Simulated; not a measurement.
The reference is ZnS in the zinc blende structure (space group F-43m, No. 216; a = 5.3566 Å). Axes: x, y, z lie along the cube axes.

All numbers come from DFT with PBEsol, PAW potentials and a 420 eV plane-wave cutoff, no SOC.

Strains are applied to the cell and any free atomic positions relax.

One change was made to it. Results:

The valence-band top at Γ (three highest levels, from the VBM) goes from 0.00, 0.00, 0.00 eV to 0.00, -0.10, -0.19 eV; the energy grows by 3.4 meV/atom; the gap character remains direct at Γ.

### Question
Name the change that was made.
A. tensor shear ε_xy = +0.86 %
B. tensor shear ε_xy = +1.71 %
C. tensor shear ε_xy = +2.00 %
D. tensor shear ε_xy = +0.29 %
E. tensor shear ε_xy = +0.57 %

### Answer
B, tensor shear ε_xy = +1.71 %. For comparison, the valence-band top at Γ in the other runs: tensor shear ε_xy = +0.29 % gives 0.00, -0.02, -0.03 eV; tensor shear ε_xy = +0.86 % gives 0.00, -0.05, -0.09 eV; tensor shear ε_xy = +2.00 % gives 0.00, -0.12, -0.22 eV; tensor shear ε_xy = +0.57 % gives 0.00, -0.03, -0.06 eV.

Gaps are read on the SCF mesh and a high-symmetry path. No phonon test of stability was made. k-point labels follow each cell's own Brillouin zone.
